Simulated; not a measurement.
**CoAgO2 (space group P6_3/mmc, No. 194; non-magnetic; a cell from a computed database, its experimental status unchecked)**

```xyz
8
Lattice="2.8554 0.0000 0.0000 -1.4277 2.4728 0.0000 0.0000 0.0000 12.1564" Properties=species:S:1:pos:R:3 pbc="T T T"
Co     0.0000     0.0000     0.0000
Co     0.0000     0.0000     6.0782
Ag     1.4277     0.8243     9.1173
Ag     0.0000     1.6485     3.0391
O      1.4277     0.8243     7.0318
O      0.0000     1.6485     5.1246
O      0.0000     1.6485     0.9536
O      1.4277     0.8243    11.2028
```

Computed with an electronic-structure code, PBEsol+U (U_eff on d states: Co 3.32 eV), PAW, cutoff 420 eV, no spin-orbit coupling. Γ-centred 13×13×3 mesh, Fermi–Dirac width 0.05 eV.

```yaml
volume_per_atom: 10.73 Å³
density: 7.69 g/cm³
band_gap: 1.21 eV, indirect, K–Γ (15 % along) → Γ–M (64 % along)
total_energy: -3433.330 eV/atom (σ→0; compares only within this code and set-up)
```

Stability against distortions was not tested. Starting moments died away, wholly or in part, for the base; another magnetic solution may exist. The final runs are not spin-polarised. The U values are a database's picks, fitted on other projectors than the ortho-atomic ones used here.
